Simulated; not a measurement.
Consider the following.

End structure of the (100) surface of cubic CsSnBr3 (a phase of room or higher temperature, not the 0 K ground state) in its 1x1 cell (cut with top plane Br + Cs, bottom plane 2 Br + Sn), relaxed from an ideal cut (the real face may reconstruct), with unlike faces, outermost plane spacing 2.95 Å in the ideal cut:

```xyz
15
Lattice="5.8900 0.0000 0.0000 0.0000 5.8900 0.0000 0.0000 0.0000 31.0000" Properties=species:S:1:pos:R:3 pbc="T T T"
Br     0.0000     2.9450     8.3288
Br     2.9450     0.0000     8.3288
Sn     2.9450     2.9450     8.2419
Br     2.9450     2.9450    11.0065
Cs     0.0000     0.0000    10.6983
Br     0.0000     2.9450    14.1368
Br     2.9450     0.0000    14.1368
Sn     2.9450     2.9450    14.1242
Br     2.9450     2.9450    16.9671
Cs     0.0000     0.0000    16.6530
Br     0.0000     2.9450    20.0344
Br     2.9450     0.0000    20.0344
Sn     2.9450     2.9450    20.1158
Br     2.9450     2.9450    22.9397
Cs     0.0000     0.0000    22.3359
```

Model: 15-atom slab, Br9Cs3Sn3, 14.7 Å thick at the start, 5x5x1 mesh, Fermi-Dirac 0.025 eV, dipole correction, single point; on the structure that PBE left under its start's symmetry; no spin, no spin-orbit, no U.

Task: Predict the surface energy (mean of two unlike faces) from r2SCAN, at the PBE geometry.

Result: 0.11 J/m^2
